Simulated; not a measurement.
Given:

```
CELL_PARAMETERS angstrom
      3.44708     0.00000     0.00000
      1.72354     2.98526     0.00000
      0.00000     0.00000    23.36628
ATOMIC_POSITIONS crystal
  Cl 0.66667 0.16667 0.32028
  Ni 0.33333 0.83333 0.37690
  Cl 0.00000 0.50000 0.43344
  Cl 0.33333 0.83333 0.56656
  Ni 0.00000 0.50000 0.62310
  Cl 0.66667 0.16667 0.67972
```

Spin-polarised, with starting moments of sign Cl+ Ni+ Cl+ Cl+ Ni+ Cl+.

Level of theory: r2SCAN+rVV10, PAW, 500 eV (spin-orbit coupling left out). Γ-centred 11×11×1 mesh, Fermi–Dirac width 0.05 eV. The cell is a slab with vacuum along z.

Question: Predict the gap character and band gap.

Answer: The gap character comes out as indirect, Γ → K–Γ (31 % along) and the band gap is 2.28 eV.

No phonon test of stability was made. No Hubbard U is applied and the magnetic state is the run's own (NiCl2 ferromagnetic); other magnetic orders were not tried and can change the gap, among them the two layers with opposite moments, which fits this same cell. A gap here joins edges of opposite spin (a spin-flip gap). The cell was made from NiCl2 (space group R-3m, No. 166; run as ferromagnetic, though the real crystal's ferromagnetic layers alternate in direction; layered, stacked along the Cartesian z axis) by this change: a free-standing slab of 2 layers (6 atoms, 3 a layer) is cut normal to the stacking axis, with 15 Å of vacuum and the in-plane cell relaxed.
